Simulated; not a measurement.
Surface: Si(100) 2x1 dimer surface, one row of 4 dimers, 5 layers, bottom layer H-capped and fixed, every top atom capped by H; cell 7.7 x 15.3 Å; two neighbouring H replaced by OH; about 5 Å thick over the host's atoms, 24 atoms held; the lower dihydride is canted and the layers over it are shifted sideways by a few tenths of an Å, alike in all states. All values below come from PBE-D3(BJ) (plane waves to 420 eV, PAW). Sampling: 2x1x1 k points. The slab states were run without spin polarisation. No spin-orbit coupling. A thicker slab, a larger cell or a denser mesh can move such energies by a tenth of an eV or more. No zero-point or entropy terms are included. Each state was relaxed from one prepared geometry.

End state of this step: the surface fragment of TMI exchanges a second ligand with a neighbouring O-H group. Atoms near the product:

| atom | x (Å) | y (Å) | z (Å) |
|---|---|---|---|
| H(30) | 1.138 | 4.464 | 9.006 |
| H(31) | -3.054 | 4.465 | 9.005 |
| O(62) | -2.725 | 8.319 | 9.126 |
| O(64) | 0.808 | 8.323 | 9.127 |
| H(65) | -0.062 | 6.453 | 10.768 |
| In(a0) | -0.960 | 9.103 | 9.774 |
| C(a5) | -0.964 | 10.632 | 11.280 |
| H(a6) | -1.922 | 10.605 | 11.808 |
| H(a7) | -0.130 | 10.455 | 11.965 |
| H(a8) | -0.837 | 11.596 | 10.777 |
| C(a9) | -0.971 | 6.389 | 11.379 |
| H(a10) | -0.944 | 5.455 | 11.952 |
| H(a11) | -1.013 | 7.223 | 12.095 |
| H(a12) | -1.862 | 6.392 | 10.740 |

Problem. What energy does it take to move CH4 into the gas, one a cell, with the surface relaxed behind it, and what are its closest contacts before it leaves?

Solution. 0.20 eV. Its closest contacts to the rest of the cell: H(65)...O(64) 2.64 Å, H(a12)...O(62) 2.66 Å, H(a12)...H(31) 2.85 Å.

Here TMI is trimethylindium.
